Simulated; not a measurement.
## Converging shifted k-point meshes: I (Cm, 4 atoms in the cell)

```xyz
4
Lattice="2.4022 -3.6459 0.0000 2.4022 3.6459 0.0000 0.0000 0.0000 9.8194" Properties=species:S:1:pos:R:3 pbc="T T T"
I      4.0645     0.0000     8.7205
I      3.1421     0.0000     3.7608
I      1.6623     0.0000     6.0586
I      0.7399     0.0000     1.1489
```

Method: PBE (plane waves, PAW).

Base settings: basis.ecutwfc = 420 eV; kpoints.mp_grid.grid = 6 6 3; hamiltonian.xc = pbe; hamiltonian.pseudopotentials = {kind: paw} (the program's default PAW files); scf.occupations.method = fermi_dirac; scf.occupations.width = 0.02 eV.

In this ladder: kpoints.mp_grid.shift = 0.5 0.5 0.5.

Shifted meshes do not hold Γ, so a gap read on them misses any band edge there.

Only quantities that move along the ladder and can be compared are tabulated.

The count of work is k-points × plane waves × bands × iterations; it is no time. 

The starting cell has typed, rounded lattice constants, without a prior relaxation at this level. Its lattice was rescaled by up to half a per cent. One atom was moved a little off its site on purpose. Spin-orbit coupling is off. The program's pressure includes its estimate of the finite-basis (Pulay) stress.

| kpoints.mp_grid.grid | free energy less the last step's (meV/atom) | pressure (GPa) | largest difference of a force vector from the last step's (eV/Å) | gap on the mesh (eV) | count of work / last |
|---|---|---|---|---|---|
| 2 2 1 | 36.04 | 1.21 | 0.430 | 1.485 | 0.0033 |
| 3 3 1 | 37.17 | 1.39 | 0.109 | 1.473 | 0.0067 |
| 3 3 2 | -0.90 | 1.09 | 0.030 | 1.333 | 0.0088 |
| 4 4 2 | -1.96 | 1.08 | 0.017 | 1.339 | 0.015 |
| 5 5 2 | -1.23 | 1.09 | 0.010 | 1.283 | 0.022 |
| 6 6 3 | 0.05 | 1.10 | 0.000 | 1.228 | 0.048 |
| 7 7 3 | 0.04 | 1.10 | 0.000 | 1.259 | 0.064 |
| 8 8 4 | 0.00 | 1.10 | 0.000 | 1.261 | 0.11 |
| 9 9 4 | 0.00 | 1.10 | 0.000 | 1.239 | 0.13 |
| 10 10 4 | 0.00 | 1.10 | 0.000 | 1.229 | 0.16 |
| 11 11 5 | 0.00 | 1.10 | 0.000 | 1.212 | 0.25 |
| 12 12 5 | 0.00 | 1.10 | 0.000 | 1.184 | 0.29 |
| 13 13 6 | 0.00 | 1.10 | 0.000 | 1.206 | 0.40 |
| 15 15 6 | 0.00 | 1.10 | 0.000 | 1.208 | 0.53 |
| 16 16 7 | 0.00 | 1.10 | 0.000 | 1.186 | 0.70 |
| 18 18 8 | 0.00 | 1.10 | 0.000 | 1.198 | 1.0 |

Coarsest kpoints.mp_grid.grid that holds the pressure within 0.2 GPa of the last step, with all finer ones: 3 3 2, at 0.0088 of the last step's count of work; the step before is off by 0.28 GPa.

Coarsest kpoints.mp_grid.grid that holds the forces within 0.005 eV/Å of the last step, with all finer ones: 6 6 3, at 0.048 of the last step's count of work; the step before is off by 0.010 eV/Å.

The gap on the mesh jumps up and down from mesh to mesh; it is no smooth measure of convergence.

Keys are those of the program.
